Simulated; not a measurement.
A periodic model of partly ordered Hf20O40 on rock-salt TiN (001): Atoms 1 to 64 are the crystal's; the lateral cell is the crystal's, and c was relaxed. No test for moments was run.

```
Hf5Ti8N8O10
1.0
    8.49380     0.00000     0.00000
    0.00000     8.49380     0.00000
    0.00000     0.00000    19.92557
N Ti Hf O
32 32 20 40
Direct
  0.26603   0.27705   0.01803
  0.01817   0.02718   0.02461
  0.26696   0.77747   0.01998
  0.01746   0.53062   0.02042
  0.76516   0.27673   0.01200
  0.51641   0.02737   0.02001
  0.77489   0.77706   0.01163
  0.51387   0.52778   0.01227
  0.26737   0.02892   0.12595
  0.01672   0.27944   0.12527
  0.26731   0.52948   0.12425
  0.01767   0.77987   0.12710
  0.76740   0.02865   0.12522
  0.51694   0.27847   0.12436
  0.76663   0.52888   0.12285
  0.51779   0.77862   0.12468
  0.26666   0.28097   0.23262
  0.01708   0.03163   0.23487
  0.26771   0.78097   0.23405
  0.01713   0.53103   0.23157
  0.76683   0.28038   0.23148
  0.51758   0.03013   0.23214
  0.76726   0.77998   0.23173
  0.51689   0.53005   0.23110
  0.26746   0.03281   0.33586
  0.01580   0.28422   0.33774
  0.26756   0.53237   0.33587
  0.01734   0.78744   0.34385
  0.76760   0.03164   0.33602
  0.51563   0.28075   0.34075
  0.76624   0.52956   0.33373
  0.51892   0.77986   0.34479
  0.01350   0.27576   0.02283
  0.26223   0.01576   0.02404
  0.02414   0.78069   0.02900
  0.25572   0.54091   0.02223
  0.51725   0.26467   0.02072
  0.77339   0.02309   0.02226
  0.51521   0.78887   0.01906
  0.77886   0.53147   0.02029
  0.01676   0.03204   0.12940
  0.26853   0.27957   0.12431
  0.01684   0.52726   0.12772
  0.27220   0.77897   0.12857
  0.51785   0.02935   0.12762
  0.76499   0.27894   0.12244
  0.51708   0.52819   0.12456
  0.76437   0.77860   0.12407
  0.01686   0.27975   0.23007
  0.26733   0.03137   0.23078
  0.01671   0.78329   0.23312
  0.26838   0.53033   0.22981
  0.51660   0.28055   0.23250
  0.76737   0.03014   0.23045
  0.51827   0.77983   0.23386
  0.76566   0.52978   0.22863
  0.01754   0.04391   0.33872
  0.25725   0.28197   0.33744
  0.01705   0.52520   0.33262
  0.26600   0.78416   0.33668
  0.51818   0.02920   0.33447
  0.77453   0.28265   0.33648
  0.51534   0.53200   0.33433
  0.77063   0.77690   0.33568
  0.24840   0.52998   0.48333
  0.77666   0.25956   0.90368
  0.48355   0.82769   0.74684
  0.24992   0.25955   0.91328
  0.76505   0.57561   0.74316
  0.84060   0.48577   0.49227
  0.48027   0.25361   0.77313
  0.14637   0.53535   0.81010
  0.16002   0.68266   0.63818
  0.87584   0.20070   0.73024
  0.78208   0.78897   0.89909
  0.00852   0.80651   0.45782
  0.42618   0.05849   0.61146
  0.53052   0.79194   0.45655
  0.75031   0.84734   0.61998
  0.00161   0.11849   0.54584
  0.54138   0.44780   0.61800
  0.51010   0.26075   0.44982
  0.17091   0.92620   0.82871
  0.50515   0.54225   0.90181
  0.71835   0.37549   0.68572
  0.69421   0.77256   0.79735
  0.91069   0.71031   0.67517
  0.79097   0.02101   0.91404
  0.27385   0.30795   0.44722
  0.26744   0.32334   0.81076
  0.88422   0.08004   0.64123
  0.30840   0.85516   0.66708
  0.02720   0.04102   0.44661
  0.26274   0.51640   0.90982
  0.93653   0.42294   0.77817
  0.18475   0.53776   0.71157
  0.21475   0.07233   0.57303
  0.97689   0.35001   0.54746
  0.51451   0.02727   0.43957
  0.54959   0.88463   0.55759
  0.54143   0.77267   0.91424
  0.30347   0.72850   0.80302
  0.60280   0.98263   0.68270
  0.76997   0.73479   0.44401
  0.75516   0.52357   0.90915
  0.02984   0.54692   0.43416
  0.49017   0.53606   0.45229
  0.00933   0.73933   0.84950
  0.38930   0.02631   0.79006
  0.03116   0.06431   0.77661
  0.88537   0.90239   0.54168
  0.51129   0.28284   0.90805
  0.55889   0.48094   0.79887
  0.33105   0.54493   0.58344
  0.27188   0.76433   0.44793
  0.58546   0.66254   0.67922
  0.74896   0.30535   0.44398
  0.22948   0.02085   0.91424
  0.42199   0.25988   0.67662
  0.70116   0.57388   0.56469
  0.70882   0.18287   0.80042
  0.06997   0.66528   0.54272
  0.53007   0.25021   0.55587
  0.01230   0.28647   0.91229
```

Level of theory: PBE, scalar-relativistic without spin-orbit coupling (plane waves to 420 eV, PAW).

The film was packed at random, melted and quenched on the CHGNet potential while the crystal's atoms were held, annealed with the faces free, and all was then relaxed with DFT. O and N atoms were pushed apart under 1.9 Å during the dynamics, to hinder bonds among them. The hot cell started wider than the set density and was brought back towards it in steps. It is the lowest in DFT energy of 8 quenches. It is a model cell: composition and starting density were chosen by hand. No dispersion term was used.

Bonds are counted up to N-N 1.70 Å, N-Ti 2.44 Å, N-Hf 2.71 Å, N-O 1.64 Å, Ti-Ti 3.12 Å, Ti-Hf 3.23 Å, Ti-O 2.49 Å, Hf-Hf 3.34 Å, Hf-O 2.80 Å, O-O 1.58 Å. Two cations that share two anions don't count as bonded, nor two that share one unless they lie closer than Ti-Ti 3.04 Å, Ti-Hf 3.15 Å, Hf-Hf 3.25 Å.

### Question
Which bonds join crystal and film, and how many per nm² of interface (two interfaces a cell)?

### Answer
Ti-O: 15 (10.4 per nm²), N-Hf: 7 (4.9 per nm²).

### Question
Give the coordination and bond lengths of the film's atoms.

### Answer

```json
{
 "Mean coordination of Hf by anions": "5.90 (4 with 5, 14 with 6, 2 with 7)",
 "Mean coordination of O": "3.15 (4 with 2, 27 with 3, 8 with 4, 1 with 5)",
 "Mean Hf-O bond": "2.132 Å (spread 0.132 Å, 111 counted)",
 "Bond angle at Hf": "mean 103.8°, spread 29.6°",
 "Bond angle at O": "mean 114.1°, spread 22.1°"
}
```
